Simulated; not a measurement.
System: rock-salt NbN (cubic form, which distorts at low temperature). Method: r²SCAN-D4 (plane waves, PAW).

From the output:

```
Crystal: 2 atoms, lattice volume = 22.583 Å³
Basis set: ecut = 560 eV, 645 PW (Γ), exchange–correlation on 75×75×75 points (27 copies of the dense FFT grid, shifted against one another)
Bands: 13, of which v1, the nominal top of the filled ones, is band 9 counted from 1 (8 counted from 0)
Symmetry: 48 space group operations
Space group: Fm-3m (ITA 225), of the structure as read, at distance tolerance 2.8e-5 Å
k-points: 328 of 10648
Functional: x = r2scan, c = r2scan; τ floored in thin density (d = 2e-4 eV/Å³)
SCF iter   1: F=—  HF=-4950.845935 eV  |F-HF|=—  |Δ(HF+E_count)|=         —  Δρ=1.39e-2  dr2=4.57e-2  dr2_τ=1.17e-1
SCF iter   2: F=—  HF=-4950.864109 eV  |F-HF|=—  |Δ(HF+E_count)|=   1.82e-2  Δρ=6.80e-3  dr2=5.64e-3  dr2_τ=1.19e-3
  ...
SCF iter   7: F=—  HF=-4950.864400 eV  |F-HF|=—  |Δ(HF+E_count)|=   5.24e-8  Δρ=1.79e-6  dr2=3.29e-10  dr2_τ=5.45e-11
SCF iter   8: F=-4950.864400 eV  HF=-4950.864400 eV  |F-HF|=1.00e-11  |Δ(HF+E_count)|=   1.40e-9  Δρ=5.34e-7  dr2=5.20e-11  dr2_τ=4.91e-12
SCF 1 converged in 8 iterations: F = -4950.864400 eV  dr2 = 5.20e-11
SCF converged after 8 iterations
Free energy (F): -4950.864400 eV
Internal energy: -4950.855615 eV  (E = F + TS)
E sigma→0 (E₀):  -4950.860008 eV
Fermi energy:    19.313605 eV
--- Forces (eV/Å), atoms counted from 1 ---
  atom   1  Nb    -0.00000000     0.00000000    -0.00000000
  atom   2  N      0.00000000     0.00000000    -0.00000000
--- Stress (GPa, compression-positive) ---
      -16.793235       0.000000       0.000000
       -0.000000     -16.793235       0.000000
        0.000000      -0.000000     -16.793235
  P = ⅓ Tr σ = -16.7932 GPa (-167.932 kbar)
```

Q: Write an input file that could have produced this run (the log leaves some choices open).

A: One answer among several that fit: 
Input:
```yaml
crystal:
  lattice:
    - [0.0, 2.2434403533, 2.2434403533]
    - [2.2434403533, 0.0, 2.2434403533]
    - [2.2434403533, 2.2434403533, 0.0]
  atoms:
    - { symbol: Nb, position: [0.0, 0.0, 0.0] }
    - { symbol: N, position: [0.5, 0.5, 0.5] }
basis:
  ecutwfc: 560
  ecutrho_ratio: 4
  xc_grid: 3
kpoints:
  mp_grid: { grid: [22, 22, 22] }
hamiltonian:
  xc: r2scan
  dispersion: d4
  pseudopotentials: { kind: paw }
scf:
  occupations: { method: fermi_dirac, width: 0.05 }
  convergence: { dr2_threshold: 0.0000000002 }
output:
  forces: true
  stress: true
  eigenvalues: true
```

The cell is one volume of an energy–volume scan, off the minimum.

The PAW data were made under PBE.

Note: symmetry holds this phase in the static calculation, where it need not be a minimum.

Cost on a shared machine: very roughly 23 core-seconds.

The program is a first-principles code.
